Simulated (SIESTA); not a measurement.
A user runs SIESTA on a (001) slab of Mg(TiS3)2 (cut from a parent of space group no. 6; 9 atoms in the cell) and asks whether the run is sound. The aim is a self-consistent single point with DFT, GGA PBE, numerical atomic orbitals TZP, PseudoDojo PBE standard norm-conserving potentials (rewritten from UPF to PSML).

Cell that was meant: a = 3.4423 Å, b = 5.0353 Å, c = 17.6990 Å, α = 90.00°, β = 90.00°, γ = 90.00°.

Part of the input:

```
%block LatticeVectors
     1.000000000    0.000000000    0.000000000
     0.000000000    1.462763269    0.000000000
     0.000000000    0.000000000    3.108094588
%endblock LatticeVectors
AtomicCoordinatesFormat      Fractional
%block AtomicCoordinatesAndAtomicSpecies
     0.000000000    0.240036000    0.729460000  1
     0.000000000    0.732815000    0.140200000  2
     0.500000000    0.249357000    0.400747000  2
     0.000000000    0.998353000    0.526283000  3
     0.500000000    0.973007000    0.859539000  3
     0.500000000    0.739153000    0.301925000  3
     0.000000000    0.240276000    0.232798000  3
     0.500000000    0.491017000    0.859800000  3
     0.000000000    0.498312000    0.527553000  3
%endblock AtomicCoordinatesAndAtomicSpecies

XC.functional                GGA
```

The program printed (abridged):

```
reinit: Reading from file input.fdf

reinit: System Name: MgTi2S6
reinit: System Label: MgTi2S6

   [... lines left out ...]
        0.000000    5.035270    0.000000
        0.000000    0.000000   10.698994

outcell: Cell vector modules (Ang)   :    3.442300    5.035270   10.698994
outcell: Cell angles (23,13,12) (deg):     90.0000     90.0000     90.0000
outcell: Cell volume (Ang**3)        :    185.4447
new_DM -- step:     1
Initializing Density Matrix...

Attempting to read DM from file... Failed...
DM filled with atomic data:

InitMesh: MESH = 36 x 54 x 120 = 233280
InitMesh: Mesh cutoff (required, used) =   300.000   302.280 Ry

stepf: Fermi-Dirac step function
        iscf     Eharris(eV)        E_KS(eV)     FreeEng(eV)     dDmax    Ef(eV) dHmax(eV)
   scf:    1    -6573.678509    -6621.496249    -6621.575492  1.694199 -2.928941 26.291549
   scf:    2    -5809.522243    -6403.811558    -6404.001101  1.512323 -5.022506 85.988213
   scf:    3    -6529.908987    -6632.492877    -6632.650672  1.461519 -3.733179 21.286370
   scf:    4    -6641.889944    -6641.756111    -6641.942739  0.444481 -3.886649  8.440423
   scf:    5    -6643.051840    -6644.750303    -6644.968616  0.163440 -4.076618  3.353573
   [... 6 lines left out ...]
   scf:   12    -6645.070372    -6645.069875    -6645.330493  0.001199 -4.173630  0.018097
   scf:   13    -6645.069977    -6645.069938    -6645.330508  0.000328 -4.173236  0.005610
   scf:   14    -6645.069862    -6645.069902    -6645.330510  0.000255 -4.173057  0.002692
   scf:   15    -6645.069882    -6645.069892    -6645.330510  0.000050 -4.172965  0.000656
SCF Convergence by DM+H criterion
max |DM_out - DM_in|         :     0.0000501102
max |H_out - H_in|      (eV) :     0.0006558862
SCF cycle converged after 15 iterations

Using DM_out to compute the final energy and forces

siesta: E_KS(eV) =            -6645.0699

siesta: E_KS - E_eggbox =     -6645.0699

siesta: Atomic forces (eV/Ang):
     1    0.000000   -0.032861    0.742227
     2   -0.000000   -0.029257    0.724116
     3    0.000000   -0.023249    0.451163
     4    0.000000   -0.098283   -0.390907
     5   -0.000000   -0.635079    0.587021
     6    0.000000    0.070844   -0.924820
     7   -0.000000    0.040709   -1.397666
     8    0.000000    0.695223    0.605691
     9    0.000000    0.028460   -0.385871
   Tot    0.000000    0.016507    0.010954
   [... lines left out ...]
siesta: FreeEng =     -6645.330510
siesta: Cell volume =        185.444699 Ang**3
siesta:         -41.35643747        -61.94538619  kBar
   [... lines left out ...]

Mulliken Atomic Populations:
Atom #   charge [q] valence [e]  Species
     1     0.258995    9.741005  Mg
     2     0.220645   11.779355  Ti
     3    -0.124835   12.124835  Ti
     4    -0.035726    6.035726  S
     5    -0.139631    6.139631  S
     6     0.007634    5.992366  S
     7    -0.006968    6.006968  S
     8    -0.151477    6.151477  S
     9    -0.028635    6.028635  S
 Total    -0.000000
```

**Question.** Is this run sound? If not, what is wrong?

**Answer.** The run is not sound. The fault is too little vacuum between periodic images. Layers that are a few Å apart interact, so the cell no longer models an isolated surface or sheet. To fix it, widen the vacuum. The run converged in 15 iterations without an error; against the sound input the free energy drops by 197 meV/atom and the largest force goes from 2.685 to 1.398 eV/Å.

An input that runs soundly differs in these lines (not the only fix; some lines may just follow from the change or write a value another way):
```diff
-     0.000000000    0.000000000    3.108094588
+     0.000000000    0.000000000    5.141620428
-     0.000000000    0.240036000    0.729460000  1
-     0.000000000    0.732815000    0.140200000  2
-     0.500000000    0.249357000    0.400747000  2
-     0.000000000    0.998353000    0.526283000  3
-     0.500000000    0.973007000    0.859539000  3
-     0.500000000    0.739153000    0.301925000  3
-     0.000000000    0.240276000    0.232798000  3
-     0.500000000    0.491017000    0.859800000  3
-     0.000000000    0.498312000    0.527553000  3
+     0.000000000    0.240036000    0.638708000  1
+     0.000000000    0.732815000    0.282502000  2
+     0.500000000    0.249357000    0.440002000  2
+     0.000000000    0.998353000    0.515888000  3
+     0.500000000    0.973007000    0.717340000  3
+     0.500000000    0.739153000    0.380264000  3
+     0.000000000    0.240276000    0.338477000  3
+     0.500000000    0.491017000    0.717498000  3
+     0.000000000    0.498312000    0.516656000  3
```

With that input, the run converged in 17 iterations: free energy E − TS -6643.5603 eV; Fermi level (on the code's own zero) -4.02 eV; pressure averaged over the cell with its vacuum -2.47 GPa; largest force (vector length) 2.685 eV/Å (DFT, GGA PBE, numerical atomic orbitals TZP, PseudoDojo PBE standard norm-conserving potentials (rewritten from UPF to PSML)).

On the sound input: the starting cell comes from a database of computed structures (which also holds hypothetical and non-ambient phases and stackings), without a prior relaxation at this level. The slab is cut from that crystal, and its faces are unrelaxed. Spin polarisation is off, so a magnetic state, if there is one, cannot be reached. The two faces of this cut differ, and no dipole correction was used. Values carry the incompleteness of an atom-centred basis. Forces in this geometry exceed 1 eV/Å.
